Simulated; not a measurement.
Here is the system:

```
BAs
1.0
    3.44153     0.00000     0.00000
    1.72077     2.98046     0.00000
    1.72077    -0.99349     2.73969
B As
1 1
Direct
  0.00148   0.99926   0.99778
  0.49852   0.25074   0.75222
```

No spin polarisation.

Computed with Kohn–Sham DFT with the PBEsol functional, run with PAW and 420 eV plane waves, scalar-relativistic without spin-orbit coupling. Γ-centred 12×12×12 mesh, Fermi–Dirac width 0.05 eV.

Problem. What hole mass does the calculation give?

Solution. 0.12 mₑ out of plane, 0.47 mₑ in plane (at Γ).

Problem. What is the computed mean in-plane stress (compression positive)?

Solution. -7.0 GPa.

Problem. Predict the space group.

Solution. R3m (No. 160).

The levels and masses belong to the bands next to the band gap. The cells carry an imposed strain or load. Masses are band curvatures over ±0.01 Å⁻¹ around the edge. No phonon test of stability was made. The cell was made from BAs in the zinc blende structure (space group F-43m, No. 216) by this change: biaxial strain +2.08 %, plane normal [111], relaxed out of plane.
